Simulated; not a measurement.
## AlAs: x(Ga) = 0.667, 6 atoms, I-4m2

Base system: AlAs in the zinc blende structure (space group F-43m, No. 216; a = 5.677 Å).

The other end (x = 1) is GaAs in the zinc blende structure (space group F-43m, No. 216): 22.73 Å³/atom, gap 0.97 eV.

Perturbation: Ga replaces 66.7 % of the Al, ordered in a cell of 6 atoms (starting symmetry I-4m2) and fully relaxed.

Computed with r2SCAN (plane waves to 500 eV, PAW, spin-orbit coupling left out), earlier PAW set. Settings: 12×12×12 k-points, 0.05 eV Fermi–Dirac smearing, for the changed cell.

- Volume per atom: 22.79 Å³ (base 22.86 Å³)
- Density: 4.75 g/cm³ (base 3.70 g/cm³)
- Shortest interatomic distance: 2.454 Å (base 2.458 Å)
- Band gap: 1.39 eV (base 1.81 eV)
- Gap character (in this cell's own zone, which can be folded): direct at Γ
- Valence-band top at Γ (three highest levels, from the VBM): 0.00, 0.00, -0.02 eV (base 0.00, 0.00, 0.00 eV)
- Mixing energy: +3 meV/atom
- Deviation of the volume from the linear (Vegard-type) interpolation: 0.0 %
- Bowing parameter b of this ordering, from Eg = [1−x] Eg[0] + x Eg[1] − b x [1−x]: -0.6 eV
- Mean first-shell distances: Al–As 2.454 Å (end compound 2.458 Å), Ga–As 2.456 Å (end compound 2.453 Å)

Final structure:

```
CELL_PARAMETERS angstrom
     -2.00519     2.00519     8.50051
      2.00519    -2.00519     8.50051
      2.00519     2.00519    -8.50051
ATOMIC_POSITIONS crystal
  As 0.25000 0.75000 0.50000
  As 0.58320 0.08320 0.50000
  As 0.91680 0.41680 0.50000
  Al 0.00000 0.00000 0.00000
  Ga 0.33320 0.33320 0.00000
  Ga 0.66680 0.66680 0.00000
```

Each cell is one ordered arrangement of few atoms, which overstates ordering effects compared with a random alloy. Whether these cells are dynamically stable was not tested. Labels are those of the standard path for the cell's own space group.

The program is a code for electronic structure.
